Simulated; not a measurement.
Start of a relaxation of wurtzite CdS, (0001) cell, strained to ZnS (held in plane at the lattice of ZnS):

```yaml
crystal:
  lattice:
    - [3.84492, 0.00000, 0.00000]
    - [-1.92246, 3.32980, 0.00000]
    - [0.00000, 0.00000, 7.24181]
  atoms:
    - { symbol: Cd, position: [0.33333, 0.66667, 0.00000] }
    - { symbol: S, position: [0.33333, 0.66667, 0.37600] }
    - { symbol: Cd, position: [0.66667, 0.33333, 0.50000] }
    - { symbol: S, position: [0.66667, 0.33333, 0.87600] }
```

All values below come from PBE (plane waves to 420 eV, PAW). Spin–orbit coupling is left out. Its k-point mesh 9×9×4, Fermi–Dirac width 0.01 eV.

Held fixed: cell quantities a, b, angles; free forces relaxed under 0.01 eV/Å.

Question: What does it relax into, and how much energy is released?

Answer: The energy falls by 0.317 eV, and the end has space group P6_3mc, which the start had and the run cannot lower.

```yaml
crystal:
  lattice:
    - [3.84492, 0.00000, 0.00000]
    - [-1.92246, 3.32980, 0.00000]
    - [0.00000, 0.00000, 7.32149]
  atoms:
    - { symbol: Cd, position: [0.33333, 0.66667, 0.01700] }
    - { symbol: S, position: [0.33333, 0.66667, 0.35900] }
    - { symbol: Cd, position: [0.66667, 0.33333, 0.51700] }
    - { symbol: S, position: [0.66667, 0.33333, 0.85900] }
```
